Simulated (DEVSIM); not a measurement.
System: abrupt In0.49Ga0.51P n-p junction, at 300 K.

Layer 1 from the left is In0.49Ga0.51P, thickness (μm) 47.0, Nd (cm⁻³) 5.2e15, τn (s) 2.1e-8, τp (s) 2.1e-8. Layer 2 from the left is In0.49Ga0.51P, thickness (μm) 1.20, Na (cm⁻³) 9.2e14, τn (s) 2.1e-8, τp (s) 2.1e-8.

Left contact: ohmic. Right contact: ohmic. Voltage is applied to the left contact. Recombination: SRH at mid-gap, radiative, Auger. Mobility is μmin + (μ − μmin)/(1 + (N/Nref)^α).

This is a model device: material constants are rounded textbook-type values typed into the input, and sizes, dopings and lifetimes were drawn at random. Values at 300 K.

In0.49Ga0.51P: gap (eV) 1.89, affinity (eV) 4, permittivity 11.8, Nc (cm⁻³) 9e17, Nv (cm⁻³) 1.3e19, μn (cm²/Vs) 1500, μp (cm²/Vs) 80, μn,min 400, μp,min 15, Nref,n 2e16, Nref,p 1.5e17, αn 0.7, αp 0.8, B (cm³/s) 1e-10, Cn (cm⁶/s) 3e-30, Cp (cm⁶/s) 3e-30.

DEVSIM, 1D drift-diffusion, Boltzmann statistics, complete ionisation; no tunnelling, impact ionisation, image-force lowering or self-heating.

### Question
What does the simulation give for the largest field in the device at zero bias, the dark forward voltage at 100 A/cm², the potential step across the device at zero bias, the dark forward voltage at 1 A/cm²?

### Answer
largest field in the device at zero bias 19000 V/cm; dark forward voltage at 100 A/cm² 1.976 V; potential step across the device at zero bias 1.510 V; dark forward voltage at 1 A/cm² 1.365 V.
